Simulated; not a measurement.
System: LiGeN (P6₃mc, No. 186, 6 atoms in the cell; start mp-1246087). Method: dielectric-dependent PBEsol hybrid (PAW).

Numerical settings: plane-wave cutoff 460 eV, 9×9×4 k mesh (along the axes of the cell as run), Fermi–Dirac smearing 0.01 eV, exact-exchange fraction 0.125 as found, scalar-relativistic PAW data made under PBE.

Cell (relaxed with PBEsol):

```yaml
crystal:
  lattice:
    - [2.97924, 0.00000, 0.00000]
    - [-1.48962, 2.58009, 0.00000]
    - [0.00000, 0.00000, 9.32185]
  atoms:
    - { symbol: Li, position: [0.66667, 0.33333, 0.74328] }
    - { symbol: Li, position: [0.33333, 0.66667, 0.24328] }
    - { symbol: Ge, position: [0.00000, 0.00000, 0.49784] }
    - { symbol: Ge, position: [0.00000, 0.00000, 0.99784] }
    - { symbol: N, position: [0.33333, 0.66667, 0.60350] }
    - { symbol: N, position: [0.66667, 0.33333, 0.10350] }
```

### Question
What does this level give for the band gap, smallest direct gap on the k points sampled and Γ–Γ gap?

### Answer

* **band gap**: 2.19 eV (indirect)
* **smallest direct gap on the k points sampled**: 3.16 eV
* **Γ–Γ gap**: 4.00 eV

Note: cell and atoms aren't relaxed at this level (largest force component 0.32 eV/Å, pressure -1.7 GPa).

Spin–orbit coupling is not included.

Cost on a shared machine: roughly 10 core-minutes.

A start named mp-… is a Materials Project structure, which need not be a measured phase.
